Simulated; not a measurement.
(GaAs)4/(ZnSe)10 zinc blende (110) superlattice on Ge (the substrate's cell is 0.3 % off cubic on its mesh, so the two in-plane strains differ), space group Pmn2_1.

```xyz
28
Lattice="4.0776 0.0000 0.0000 0.0000 5.7506 0.0000 0.0000 0.0000 28.3572" Properties=species:S:1:pos:R:3 pbc="T T T"
Ga     0.0000    -0.0254     0.0632
As     2.0388     1.3785    -0.0206
Ga     2.0388     2.7650     2.0315
As     0.0000     4.2024     2.0228
Ga     0.0000    -0.1103     4.0579
As     2.0388     1.3271     4.0666
Ga     2.0388     2.8499     6.0262
As     0.0000     4.2538     6.1101
Zn     0.0000    -0.0249     8.0713
Se     2.0388     1.4493     8.1290
Zn     2.0388     2.9275    10.1480
Se     0.0000     4.3522    10.1542
Zn     0.0000     0.0421    12.1747
Se     2.0388     1.4722    12.1639
Zn     2.0388     2.9166    14.1876
Se     0.0000     4.3470    14.1943
Zn     0.0000     0.0413    16.2154
Se     2.0388     1.4717    16.2100
Zn     2.0388     2.9166    18.2312
Se     0.0000     4.3470    18.2366
Zn     0.0000     0.0412    20.2590
Se     2.0388     1.4717    20.2523
Zn     2.0388     2.9175    22.2719
Se     0.0000     4.3475    22.2827
Zn     0.0000     0.0522    24.2986
Se     2.0388     1.4769    24.2924
Zn     2.0388     2.8505    26.3753
Se     0.0000     4.3246    26.3176
```

Level of theory: PBE (plane waves to 420 eV, PAW). No spin–orbit coupling; PBE gaps are too small against experiment. Its k-point mesh 8×6×1, Fermi–Dirac width 0.01 eV.

Question: List the levels next to the gap at Γ of this cell's own (folded) zone, from the top of the valence band (the table ends after a fixed count of bands, which can cut a degenerate set).

Answer: 
```tsv
band	E − E_v (eV)
v4	-0.388
v3	-0.344
v2	-0.232
v1	0.000
c1	0.445
c2	1.428
c3	1.616
c4	1.864
```
